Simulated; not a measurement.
Structures of equal composition on the (000-1) surface of wurtzite AlN (N plane on top): 2x2 Al adatom at H3; 2x2 Al adatom at T1; 2x2 Al adatom at T4. The slabs share one bottom face, and each structure is named by its start. These are constructed structures in small cells; real faces may alloy, dewet or reconstruct in larger ones, and not all known structures of the face are among them. Slabs of about 13 Å with all that they carry, Fermi-Dirac smearing of 0.025 eV. Bottom of the slabs: H caps. Relaxed from the named starts with such symmetry as they have, on meshes of like density; energies extrapolated to zero smearing; no spin-orbit coupling, no U. Spin-polarised runs, if any, are marked in brackets, and their order is one that fits the cell; the others ran without spin. Where a second, spin-polarised start was run, the lower counts.

Host crystal: wurtzite AlN, with a band gap (PBE, scalar-relativistic without spin-orbit coupling).

Calculation: r2SCAN, at the PBE geometry (plane waves to 500 eV, PAW).

Put the candidates in order of energy per 1x1 cell, lowest first, for r2SCAN, at the PBE geometry.

2x2 Al adatom at H3 (0.000 eV, gap 0.54 eV on the mesh), 2x2 Al adatom at T4 (0.485 eV, a narrow gap of 0.10 eV by band count), 2x2 Al adatom at T1 (0.912 eV, a narrow gap of 0.05 eV by band count)
